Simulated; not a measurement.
InAs: alloy series

Take InAs in the zinc blende structure (space group F-43m, No. 216) as the base.

```
InAs
1.0
    0.00000     3.05455     3.05455
    3.05455     0.00000     3.05455
    3.05455     3.05455     0.00000
As In
1 1
Direct
  0.75000   0.75000   0.75000
  0.00000   0.00000   0.00000
```

The other end (x = 1) is GaAs in the zinc blende structure (space group F-43m, No. 216): 22.75 Å³/atom, gap 0.96 eV.

Ga replaces a fraction x of In; each row is one arrangement (x, atoms in the cell, starting space group or random), fully relaxed.

Levels (PAW): r2SCAN (500 eV, scalar-relativistic without spin-orbit coupling); HSE06 (420 eV, no SOC).

Band gaps by level, all at the geometries relaxed with r2SCAN:

```tsv
case	r2SCAN	HSE06
base	0.08 eV	0.36 eV
x(Ga) = 0.25, 8 atoms, P-4m2	0.16 eV	___
x(Ga) = 0.5, 8 atoms, Cm	0.35 eV	___
```

### Question
Complete the table.

### Answer

- x(Ga) = 0.25, 8 atoms, P-4m2, HSE06: 0.46 eV
- x(Ga) = 0.5, 8 atoms, Cm, HSE06: 0.67 eV

Single points use the geometry relaxed with r2SCAN. These are small ordered cells, not random alloys; other orderings at the same x differ. Whether these cells are dynamically stable was not tested. The zero or small gap of In3GaAs4 and InAs can change with the level of theory.
